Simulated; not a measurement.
The parent structure is BeS in the zinc blende structure (space group F-43m, No. 216; a = 4.869 Å). Axes: x, y, z lie along the cube axes.

Structures relaxed with r2SCAN, spin-orbit coupling left out.

Base:

Simulated powder pattern, Cu Kα1, λ = 1.54056 Å (kinematic, ideal powder, no thermal factors, no anomalous dispersion; the 14 strongest lines at most, above 2 %, up to 2θ = 90°):

```
2θ (°)  I/Imax (%)    hkl
------  ----------  -----
31.81          100  (111)
36.89           30  (200)
53.17           40  (220)
63.30           34  (311)
66.47          6.1  (222)
78.52          6.3  (400)
87.20           15  (331)
```

After one change:

Simulated powder pattern, Cu Kα1, λ = 1.54056 Å (kinematic, ideal powder, no thermal factors, no anomalous dispersion; the 14 strongest lines at most, above 2 %, up to 2θ = 90°):

```json
[
 {"2θ (°)": "32.10", "I/Imax (%)": "100"},
 {"2θ (°)": "36.89", "I/Imax (%)": "21"},
 {"2θ (°)": "37.90", "I/Imax (%)": "9.6"},
 {"2θ (°)": "53.17", "I/Imax (%)": "14"},
 {"2θ (°)": "53.92", "I/Imax (%)": "26"},
 {"2θ (°)": "63.47", "I/Imax (%)": "23"},
 {"2θ (°)": "64.82", "I/Imax (%)": "11"},
 {"2θ (°)": "67.13", "I/Imax (%)": "6.1"},
 {"2θ (°)": "78.52", "I/Imax (%)": "4.3"},
 {"2θ (°)": "81.00", "I/Imax (%)": "2.0"},
 {"2θ (°)": "87.36", "I/Imax (%)": "5.0"},
 {"2θ (°)": "88.57", "I/Imax (%)": "9.8"}
]
```

### Question
Which of these changes matches the shifts?
A. uniaxial stress, 8 GPa tension along z
B. uniaxial strain ε_yy = −2.55 %
C. biaxial strain +0.68 %, plane normal [001], relaxed out of plane
D. strain tensor (xx, yy, zz, yz, xz, xy) = (+0.53, +0.75, −0.02, +0.44, +2.28, +0.09) %

### Answer
B, uniaxial strain ε_yy = −2.55 %. Its volume per atom is 14.06 Å³ against 14.42 Å³, and its space group is I-4m2 (No. 119).

Stability under load was not tested beyond the relaxation.
